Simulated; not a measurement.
(BeTe)3/(MgS)11 zinc blende (001) superlattice on Si (MgS held in this type, which need not be the stable form)

A (001) superlattice of 3 double layers of BeTe and 11 of MgS (both in the zinc blende type), in-plane lattice that of Si; the cell holds Be3Te3Mg11S11; its two interfaces are unlike, and offsets are their mean (MgS held in this type, which need not be the stable form).

Calculation: PBE (plane waves to 420 eV, PAW). Spin–orbit coupling is left out; with elements this heavy it can move edges by tenths of an eV. Its k-point mesh 6×6×1, Fermi–Dirac width 0.01 eV.

- period: 41.71 Å
- in-plane lattice vector: 3.869 Å
- strain of bulk BeTe held on this lattice, in plane and along the normal: -3.39 %, then +2.49 %
- strain of bulk MgS held on this lattice, in plane and along the normal: -3.98 %, then +5.03 %
- PBE gap of the superlattice over the mesh and listed points off it: 1.24 eV

```xyz
28
Lattice="3.8690 0.0000 0.0000 0.0000 3.8690 0.0000 0.0000 0.0000 41.7064" Properties=species:S:1:pos:R:3 pbc="T T T"
Be     0.0000     0.0000    -0.2662
Te     1.9345     0.0000     1.1975
Be     1.9345     1.9345     2.6424
Te     0.0000     1.9345     4.0933
Be     0.0000     0.0000     5.5481
Te     1.9345     0.0000     6.9787
Mg     1.9345     1.9345     8.9125
S      0.0000     1.9345    10.4134
Mg     0.0000     0.0000    11.9143
S      1.9345     0.0000    13.4084
Mg     1.9345     1.9345    14.9068
S      0.0000     1.9345    16.4010
Mg     0.0000     0.0000    17.8994
S      1.9345     0.0000    19.3936
Mg     1.9345     1.9345    20.8919
S      0.0000     1.9345    22.3861
Mg     0.0000     0.0000    23.8844
S      1.9345     0.0000    25.3786
Mg     1.9345     1.9345    26.8769
S      0.0000     1.9345    28.3711
Mg     0.0000     0.0000    29.8694
S      1.9345     0.0000    31.3636
Mg     1.9345     1.9345    32.8618
S      0.0000     1.9345    34.3561
Mg     0.0000     0.0000    35.8544
S      1.9345     0.0000    37.3487
Mg     1.9345     1.9345    38.8454
S      0.0000     1.9345    40.3516
```
